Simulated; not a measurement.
Functionals compared on the (10-10) surface of alpha Ga2O3 (a metastable polymorph) in its 1x1 cell (cut with top plane 4 Ga + 4 O, bottom plane 4 Ga + 4 O), outermost plane spacing 0.13 Å in the ideal cut, in the program (plane waves, PAW). The structure was relaxed with PBE; the other rows are single points on it, each with its references at the same level. Cutoff 420 eV (500 eV for r2SCAN). Ionisation potential less electron affinity is the bulk band gap; PBE's edges come from a band calculation, the others move with the bulk's levels on the slab's mesh.

Model: 90-atom slab, Ga36O54, 11.9 Å thick at the start, 5x2x1 mesh, Fermi-Dirac 0.025 eV, dipole correction, all atoms relaxed; start symmetry kept, larger cells not searched; no spin, no spin-orbit, no U. These notes are the PBE run's.

```
functional  surface energy (J/m²)  ionisation potential (eV)  electron affinity (eV)  rough cost of the single point
----------  ---------------------  -------------------------  ----------------------  ------------------------------
PBE                          1.33                       7.57                    5.17                               –
LDA                          1.81                       7.93                    5.60    very roughly 12 core-minutes
PBEsol                       1.58                       7.62                    5.29         roughly 14 core-minutes
RPBE                   (withheld)                 (withheld)              (withheld)         roughly 14 core-minutes
r2SCAN                       1.71                       7.96                    4.89         roughly 22 core-minutes
```

Task: What belongs in the gaps?

Result: 
- RPBE, surface energy (J/m²): 1.09
- RPBE, ionisation potential (eV): 7.43
- RPBE, electron affinity (eV): 4.94

The program is a first-principles code.
